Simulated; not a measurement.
A geometry from early in the relaxation of W on the 1x1 (0001) surface of corundum (cut with top plane Al), one in a 1x1 cell, started at the site 'over Al at depth 1.2 Å'.

Host crystal: corundum, with a band gap (PBE, scalar-relativistic without spin-orbit coupling).

```yaml
crystal:
  lattice:
    - [4.80875, 0.00000, 0.00000]
    - [-2.40438, 4.16450, 0.00000]
    - [0.00000, 0.00000, 27.50000]
  atoms:
    - { symbol: Al, position: [0.66667, 0.33333, 0.37743] }
    - { symbol: O, position: [0.65631, 0.68187, 0.38078] }
    - { symbol: O, position: [0.31813, 0.97443, 0.38078] }
    - { symbol: O, position: [0.02557, 0.34369, 0.38078] }
    - { symbol: Al, position: [0.00000, 0.00000, 0.41229] }
    - { symbol: Al, position: [0.33333, 0.66667, 0.42276] }
    - { symbol: O, position: [0.31288, 0.31024, 0.45957] }
    - { symbol: O, position: [0.99736, 0.68712, 0.45957] }
    - { symbol: O, position: [0.68976, 0.00264, 0.45957] }
    - { symbol: Al, position: [0.66667, 0.33333, 0.49220] }
    - { symbol: Al, position: [0.00000, 0.00000, 0.50705] }
    - { symbol: O, position: [0.97494, 0.32833, 0.54006] }
    - { symbol: O, position: [0.67167, 0.64661, 0.54006] }
    - { symbol: O, position: [0.35339, 0.02506, 0.54006] }
    - { symbol: Al, position: [0.33333, 0.66667, 0.57525] }
    - { symbol: Al, position: [0.66667, 0.33333, 0.58711] }
    - { symbol: O, position: [0.63640, 0.98543, 0.61818] }
    - { symbol: O, position: [0.34904, 0.36360, 0.61818] }
    - { symbol: O, position: [0.01457, 0.65096, 0.61818] }
    - { symbol: Al, position: [0.00000, 0.00000, 0.62966] }
    - { symbol: W, position: [0.33333, 0.66667, 0.68635] }
```

Set-up: 21 atoms, 6.7 Å thick at the start under the adsorbate (thin: gaps and levels are the slab's own); mesh 6x6x1; 0.01 eV smearing; dipole correction on; one frame; held to the start's symmetry, so lower structures may exist; spin-polarised, no spin-orbit, no U, no dispersion correction.

Which of the free atoms feel forces over three tenths of the largest in PBE, and what are they? Held atoms (counted from 1): 1, 2, 3, 4, 5, 6, 7, 8, 9.



```csv
atom,Fx (eV/Å),Fy,Fz
Al20,0.00,0.00,3.35
Al15,0.00,0.00,-1.11
```
